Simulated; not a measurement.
SnTe, pressure series

The reference is SnTe in the rock salt structure (space group Fm-3m, No. 225; a = 6.409 Å).

Cell and atoms are relaxed at each pressure.

Level of theory: PBE, PAW, cutoff 420 eV, spin-orbit coupling left out, earlier PAW set.

Notes on the quantities. enthalpy: H = E + PV relative to the base's energy.

```tsv
variant	band gap	enthalpy	shortest interatomic distance
base	0.05 eV	–	320.5 pm
pressure −2 GPa	0.20 eV	-0.42 eV/atom	(withheld)
pressure −1 GPa	(withheld)	-0.21 eV/atom	323.3 pm
pressure 0.9 GPa	zero	+0.18 eV/atom	318.2 pm
pressure 15 GPa	zero	+2.71 eV/atom	297.3 pm
pressure 22.5 GPa	zero	+3.90 eV/atom	(withheld)
pressure 30 GPa	zero	+5.02 eV/atom	(withheld)
```

Question: Fill in the withheld entries from the trend.

Answer: 
- pressure −2 GPa, shortest interatomic distance: 326.5 pm
- pressure −1 GPa, band gap: 0.12 eV
- pressure 22.5 GPa, shortest interatomic distance: 290.7 pm
- pressure 30 GPa, shortest interatomic distance: 285.5 pm

Spin-orbit coupling, missing from the scalar runs, can matter with Te. Load acts through the strain it causes; cell and atoms are relaxed under it. Whether these cells are dynamically stable was not tested. Competing high-pressure phases were not computed. All final runs are without spin polarisation. A zero or small gap of SnTe can be the functional's error rather than a property of the material.
